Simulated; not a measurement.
Results of r²SCANh (plane waves, PAW) for antifluorite K2Te.

Settings: plane-wave cutoff 520 eV, 6×6×6 k mesh, Fermi–Dirac smearing 0.01 eV, scalar-relativistic PAW data made under PBE.

Energies at three volumes about the minimum:

```
V (Å³/atom)  E − E_lowest (meV/atom)
-----------  -----------------------
44.379                          1.38
45.543                          0.00
46.682                          1.24
```

Fit a parabola by hand: where is the minimum, what lattice constant follows, and what is the bulk modulus?

Slopes: (0.00 − 1.38)/(45.543 − 44.379) = -1.186 and (1.24 − 0.00)/(46.682 − 45.543) = 1.089 meV/Å³. Curvature E″ = 2 × (1.089 − (-1.186))/(46.682 − 44.379) = 1.976 meV/Å⁶. From the middle of the first interval, the slope vanishes at V0 = 44.9610 − (-1.186)/1.976 = 45.561 Å³/atom. B = V0 E″ = 45.561 × 1.976 meV/Å³ × 0.1602 GPa per meV/Å³ = 14.4 GPa. With 12 atoms in the cube, a = (12 × 45.561)^(1/3) = 8.177 Å. The full Birch–Murnaghan fit to all volumes gives V0 = 45.535 Å³/atom and B0 = 14.4 GPa.

Note: the relaxation could not lower the start's symmetry, so the cell can be a saddle point above a distorted one.

The program is a quantum-chemistry and plane-wave code.
